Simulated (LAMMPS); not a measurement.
Consider a free film of Si (diamond structure), 30 Å thick, normal along [111] of the conventional cell, 1152 atoms, heated at 2.5e+12 K/s in molecular dynamics.

All values are model results, not measurements: classical MD, pair style tersoff, file SiC_1994.tersoff; code LAMMPS.

Task: Give the first temperature step at which 5 % of the atoms have moved over 2 Å, the largest step of potential energy beyond the harmonic rise, the energy above the crystal at 0 K as this potential yields it.

Result: first temperature step at which 5 % of the atoms have moved over 2 Å: 2834 K; largest step of potential energy beyond the harmonic rise: 0.24 eV/atom; energy above the crystal at 0 K: 0.106 eV/atom.
